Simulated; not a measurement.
BaH₂ (space group P-3m1, No. 164)

```
BaH2
1.0
    4.08880     0.00000     0.00000
   -2.04440     3.54101     0.00000
    0.00000     0.00000     3.50160
Ba H
1 2
Direct
  0.00000   0.00000   0.00000
  0.33333   0.66667   0.35255
  0.66667   0.33333   0.64745
```

Computed with r2SCAN+rVV10/PAW, scalar-relativistic without spin-orbit coupling. Settings: 9×9×9 k-points, 0.05 eV Fermi–Dirac smearing.

```yaml
volume_per_atom: 16.90 Å³
density: 4.56 g/cm³
band_gap: 1.15 eV, direct at Γ
electron_mass: 0.30, 1.5, 1.5 mₑ
hole_mass: 0.22, 0.22, 2.2 mₑ
total_energy: -1998.452 eV/atom (σ→0; compares only within this code and set-up)
```

Masses are band curvatures over ±0.01 Å⁻¹ around the edge. Relaxations keep the symmetry of their start, so a distortion to a lower symmetry or another phase is not found. The base is a generated model structure; BaH2 need not exist in this form.
